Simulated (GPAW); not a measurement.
## Do energy and pressure agree? Two volumes of SnTe (I4mm, 2 atoms in the cell)

```xyz
2
Lattice="0.0000 3.1442 3.1442 3.1442 0.0000 3.1442 3.1442 3.1442 0.0000" Properties=species:S:1:pos:R:3 pbc="T T T"
Sn     0.0000     0.0000     0.0500
Te     3.1442     3.1442     3.1442
```

Level of theory: PBEsol, GPAW PAW datasets PBEsol (made by gpaw-setup) (plane waves; GPAW 25.7.0).

Settings: mode = pw; ecut = 1440 eV; xc = PBEsol; kpts = 3 3 3; mesh shift (steps) = 0 0 0; occupations.name = fermi-dirac; occupations.width = 0.01 eV; nbands = -8; convergence.bands = -6; symmetry.symmorphic = false. This cutoff ends a ladder whose last two steps agree within 1 meV/atom.

The second cell is the first with its lattice scaled by 0.98, at the same fractional positions.

The starting cell has typed, rounded lattice constants, without a prior relaxation at this level. Its lattice was rescaled by up to half a per cent. One atom was moved a little off its site on purpose.

| cell | volume (Å³/atom) | pressure (GPa) | F less the first cell's (meV/atom) |
|---|---|---|---|
| first | 31.0835 | -0.30 | 0.00 |
| second | 29.2556 | 3.02 | ? |

Question: Estimate the energy of the second cell from the pressures, and the bulk modulus between the two volumes.

Answer: With P = −dF/dV, the trapezoid gives ΔF ≈ −(P₁ + P₂)/2 · ΔV = −(1.360 GPa) · (-1.8279 Å³) = 15.52 meV/atom (1 eV/Å³ = 160.22 GPa). The modulus at fixed fractional positions is B = −ΔP/Δln V = 55 GPa, a mean over the interval. P(V) is curved, so the trapezoid lies high by about |ΔV|³·B·(1 + B′)/(12·V̄²) = 0.96 meV/atom for an assumed B′ = 4, which leaves 14.56 meV/atom. The runs gave 14.45 meV/atom, a miss of 0.11 meV/atom. Cases were kept where this miss is small, so the page shows the method and is no test of it.

Left out of this page: 15 runs of the series outside the window shown, repeating another row's setting, or not comparable.
